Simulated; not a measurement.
Surface: alpha-Al2O3(0001), fully hydroxylated, (sqrt3 x sqrt3)R30 cell, 3 oxygen layers, lowest OH layer fixed; cell 8.3 x 8.3 Å at 120°; about 4 Å thick over its heavy atoms, 18 atoms held. Computed with PBE-D3(BJ) (plane waves to 420 eV, PAW). Sampling: 1x1x1 k points. The slab states were run without spin polarisation. Slab thickness, cell and mesh are as stated and are not converged limits. All energies are electronic energies at 0 K, without vibrations. Relaxed states are local minima reached from one prepared geometry each.

One NH3 a cell is brought to the surface left by an earlier step (ZrCl4 exchanges a ligand with a surface O-H group and HCl forms), after HCl has left. Relaxed result near the molecule:

```
atom     x (Å)  y (Å)   z (Å)
------  ------  -----  ------
O(1)    -1.704  2.809   6.275
O(3)    -3.779  4.241   6.364
O(5)    -1.563  0.042   6.112
O(6)    -1.586  5.476   6.063
O(7)    -3.962  1.551   6.402
O(8)    -6.412  2.797   6.084
H(48)   -6.310  5.068   7.119
H(49)   -0.730  2.772   6.397
H(53)   -1.490  0.161   7.082
H(54)   -1.610  5.306   7.027
H(55)   -4.667  2.143   6.036
H(56)   -6.483  2.932   7.049
Zr(a0)  -3.293  3.081   7.938
Cl(a1)  -5.653  3.578   8.786
Cl(a3)  -2.236  0.970   8.859
Cl(a4)  -1.535  4.605   8.873
N(c0)   -3.419  3.077  10.402
H(c1)   -2.497  2.848  10.775
H(c2)   -3.706  3.989  10.760
H(c3)   -4.088  2.381  10.737
```

### Question
What is the adsorption energy against the free NH3 and the slab before, and how much of it is dispersion?

### Answer
-0.53 eV (negative: bound); the D3 term gives -0.20 eV of it. Bonds to the surface: Zr(a0)-N(c0) 2.47 Å.
